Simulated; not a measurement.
**Worked sum: reaction energy**

Consider the reaction energy. Reaction: Na(BN)8 (P-3m1) + Na (bcc) → 2 Na(BN)4 (P6₃/mmc). The sign is products less reactants.

Na(BN)4 (P6₃/mmc), 18 atoms in the cell; this is a structure built by hand that this text hasn't matched to a measured one; metallic (partly filled levels) with PBE. Conventional cell: a = b = 5.0080 Å, c = 14.6932 Å, α = β = 90.00°, γ = 120.00°.

Na(BN)8 (P-3m1), 17 atoms in the cell; this is a structure built by hand that this text hasn't matched to a measured one. Conventional cell: a = b = 5.0102 Å, c = 10.7189 Å, α = β = 90.00°, γ = 120.00°.

Method: PAW, neutral cells at 0 K with nuclei at rest, on structures from PBE+D3(BJ). The program runs with its default PAW set. Other levels take these structures. The lattices are those relaxed with PBE+D3(BJ), so at other levels the solids can be strained, which adds to the spread. Larger cells are relaxed on a coarser mesh till forces fall under 0.03 eV/Å, which some starts already meet. A dispersion term (D3(BJ), or D4 for r2SCAN) was computed beside these levels and is taken off wherever the name lacks it.

Total energies of the cells in eV, at zero smearing width. They compare only within one column; the weights balance every element.

```
cell               atoms  weight          PBE          LDA
-----------------  -----  ------  -----------  -----------
Na(BN)4 (P6₃/mmc)     18      +1  -7311.01828  -7142.43413
Na(BN)8 (P-3m1)       17      −1  -5825.11979  -5676.56030
Na (bcc)               1      −1  -1486.41008  -1466.60755
```

PBE: (-7311.01828) − (-5825.11979) − (-1486.41008) = 0.512 eV.

LDA: (-7142.43413) − (-5676.56030) − (-1466.60755) = 0.734 eV.

What follows from the PBE value: Per mole of the reaction as written, 0.512 eV × 96.485 = 49.4 kJ.
